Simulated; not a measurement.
Charge-transition levels above the valence-band maximum in beta Ga2O3 (eV), each at one geometry relaxed with PBE and evaluated with PBE, r2SCAN. Host gaps: PBE 2.01 eV, r2SCAN 2.65 eV. Details: 120-site cell; 2×2×2 shifted k-points; charged states image-corrected; no spin–orbit coupling; energies good to tenths of an eV; flagged in the runs: for some of the defects a doubtful potential alignment, a host whose relaxation on this sampling wasn't shown to rest. The rows are drawn at random from this host's settled ones; left out are rows whose spin state changes with the functional and levels within 0.3 eV of a band edge at the highest level.

| defect | x: PBE (eV) | y: r2SCAN (eV) |
|---|---|---|
| S on the O site [the O(2) site] (+1/0) | 0.18 | 0.31 |
| Ga vacancy + O vacancy [started at the Ga(1) site; O(1) 1.86 Å away] (+1/0) | 0.21 | 0.60 |
| Ir on the Ga site [the Ga(2) site] (+2/+1) | 0.38 | 0.50 |
| Bi on the Ga site [the Ga(2) site] (+2/+1) | 0.68 | 0.96 |
| Ir on the Ga site [the Ga(2) site] (+1/0) | 1.40 | 1.59 |
| Bi on the Ga site [the Ga(2) site] (+1/0) | 0.92 | ? |

### Question
Fit a straight line to the 5 complete rows and predict the last.

### Answer
Means: x = 0.570, y = 0.792; Sxx = 1.0188, Sxy = 0.9934. Slope 0.9934 / 1.0188 = 0.98, intercept 0.792 − 0.98 × 0.570 = 0.23 eV; the rows scatter by 0.13 eV about the line, and R² = 0.95. Prediction: 0.23 + 0.98 × 0.92 = 1.13 eV. The calculation gave 1.18 eV, 0.05 eV above the line, within its scatter.
